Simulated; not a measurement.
# Point defect Ag interstitial in Bi2Te3

Method: PBE-D3(BJ), PAW (plane waves to 420 eV). The supercell holds 135 host sites (3×3×1 repeats of a cell of 15 atoms), with a 2×2×1 Γ-centred k-point sampling for the final energies. Site at the start: void with 4Bi4Te nearest. Charged cells carry a point-charge image correction with potential alignment at far atoms. Dielectric constants: PBE linear response of the host. Host gap at this level: 0.26 eV. These values are not converged in cell size to better than tenths of an eV.  Spin–orbit coupling is left out, which matters for these heavy elements. Each state is the lowest found from its start.

The name describes the start; the neighbours show where the atoms ended.

Charges with a result: +1, 0. Others weren't obtained, and one of them could lie lower, also by skipping a charge.

```csv
charge,moment (μB),point group,largest move off a lattice site (Å),neighbours of the last Ag atom of the defect at the end (Å),image correction with alignment (eV)
+1,not spin-polarised,C3v,0.31,"Te 2.79, Te 2.79, Te 2.79",0.09
0†,quenched,–,0.31,"Te 2.79, Te 2.79, Te 2.79",0.00
```

† Not settled in this cell, so no level is given: charge 0: a level filled in part, carriers not clearly localised, level within 0.1 eV of a band edge or past it.

Point groups are those of the whole cell at tolerances of 0.03 and 0.1 Å ("near" where only the looser one holds).

Starting moments that weren't kept: charge 0 began with 1 μB and ended with 0.0.

Not the lowest form: the same atoms on another site or from another start ended lower, by 0.42 eV at charge +1; by 0.40 eV at charge 0.

Flagged in the runs: a host whose relaxation on this sampling wasn't shown to rest.
